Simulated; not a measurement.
SiSn (model structure, started from the beta GaS type, P6₃/mmc, No. 194, 8 atoms in the cell): properties by level of theory

```tsv
level (code)	equilibrium lattice constant a (Å)	lattice parameter c (Å)	formation enthalpy (eV/atom)
PBE	(withheld)	(withheld)	(withheld)
PBEsol	3.578	16.713	(withheld)
PBE-D3(BJ)	(withheld)	16.798	(withheld)
```

**Question.** What belongs in the gaps?

**Answer.** 
- PBE, equilibrium lattice constant a (Å): 3.636
- PBE, lattice parameter c (Å): 17.031
- PBE, formation enthalpy (eV/atom): 0.258
- PBEsol, formation enthalpy (eV/atom): 0.245
- PBE-D3(BJ), equilibrium lattice constant a (Å): 3.572
- PBE-D3(BJ), formation enthalpy (eV/atom): 0.252

Caveats: a distance lies near a switch of the dispersion term, which can move the cell (PBE-D3(BJ)). The program's density-functional and Hartree–Fock values are scalar-relativistic unless marked +SOC, with PAW data made under PBE.

Computed values are for the static lattice. Formation enthalpies are relative to beta (white) tin and diamond-type silicon at the same level.

A model structure was made by putting elements into a prototype or built by hand; it is no filed structure, need not be a known phase, and can be a saddle point held by its symmetry.
